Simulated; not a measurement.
Starting structure for a constructed model of the (110) surface of bcc Ta, a pseudomorphic layer of Ti in the host's stacking (bottom of the slab: a bare face, its two planes held).

```xyz
7
Lattice="2.8744 0.0000 0.0000 -0.9581 2.7100 0.0000 0.0000 0.0000 31.0000" Properties=species:S:1:pos:R:3 pbc="T T T"
Ta     0.9581     1.3550     8.1375
Ta     0.0000     0.0000    10.4844
Ta     0.9581     1.3550    12.8314
Ta     0.0000     0.0000    15.1783
Ta     0.9581     1.3550    17.5252
Ta     0.0000     0.0000    19.8721
Ti     0.9581     1.3550    22.8625
```

Calculation: PBE (plane waves to 420 eV, PAW).

Model: 7-atom slab, 14.7 Å thick at the start, 14x14x1 mesh, Fermi-Dirac 0.1 eV, dipole correction, 2 atoms held, the rest relaxed; symmetry of the start imposed; no spin, no spin-orbit, no U. Held atoms (counted from 1): 1, 2.

Question: Which atoms move most when this structure relaxes, how far, and what energy is gained?

Answer: the energy falls by 0.75 eV. It is one candidate, not shown to be the stable structure of the face. Moves over a fifth of the largest (Å, atoms counted from 1):

| atom | Δx | Δy | Δz |
|---|---|---|---|
| Ti7 | 0.00 | 0.00 | -0.81 |

Path of the relaxation:

```csv
step,E − E_final (eV),largest force component (eV/Å)
1,0.748,1.294
2,0.389,1.143
3,0.144,0.797
4,0.034,0.217
5,0.003,0.094
6,0.000,0.014
7,0.000,0.013
```
